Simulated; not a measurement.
Consider a 16-atom cell of (Ga,In)(As,P) started in the zinc blende structure, site fractions Ga 0.625, In 0.375, As 0.750, P 0.250, short-range order -0.07 among the nearest mixed sites (0 is random, a negative value favours unlike neighbours), space group P1 at the end. Its start:

```
CELL_PARAMETERS angstrom
     -0.00205     5.85764     5.85902
      5.85744    -0.00087     5.85785
      5.86004     5.85906    -0.00347
ATOMIC_POSITIONS crystal
  Ga 0.99984 0.00563 0.00884
  In 0.00077 0.00781 0.48604
  In 0.98702 0.49262 0.01243
  In 0.99692 0.50057 0.49917
  Ga 0.49282 0.98878 0.00943
  Ga 0.50366 0.00191 0.49507
  Ga 0.50671 0.50253 0.00751
  Ga 0.50831 0.50433 0.48112
  P  0.13914 0.11442 0.11108
  As 0.13558 0.11090 0.63845
  As 0.13695 0.63611 0.11000
  As 0.14328 0.61880 0.62309
  As 0.62461 0.12491 0.12263
  As 0.60934 0.12996 0.63327
  P  0.60829 0.63176 0.12940
  As 0.60674 0.62895 0.63247
```

The mixing enthalpy is taken against the end members in the zinc blende type, relaxed in the same cell and mesh.

Level of theory: PBE (plane waves to 420 eV, PAW). Scalar-relativistic, without spin–orbit coupling; PBE gaps are too small against experiment. Its k-point mesh 4×4×4, Fermi–Dirac width 0.01 eV.

```csv
end member,weight,volume per atom (Å³),PBE gap (eV)
GaAs,0.469,23.70,0.16
GaP,0.156,20.88,1.57
InAs,0.281,29.65,0.00
InP,0.094,26.46,0.44
```

### Question
Predict the alloy's volume, bond lengths, mixing enthalpy and gap.

### Answer
| Item | Result |
|---|---|
| volume per atom | 25.13 Å³ |
| As–Ga bonds | 2.515 Å on average, from 2.450 to 2.576 (15) |
| As–In bonds | 2.616 Å on average, from 2.590 to 2.642 (9) |
| Ga–P bonds | 2.445 Å on average, from 2.417 to 2.469 (5) |
| In–P bonds | 2.577 Å on average, from 2.559 to 2.598 (3) |
| mixing enthalpy per site of the first mixed sublattice | 68 meV |
| departure of the mean lattice parameter from Vegard's line | under 0.15 %, inside the noise of the relaxations |
| PBE gap over the mesh and listed points off it | 0.05 eV |
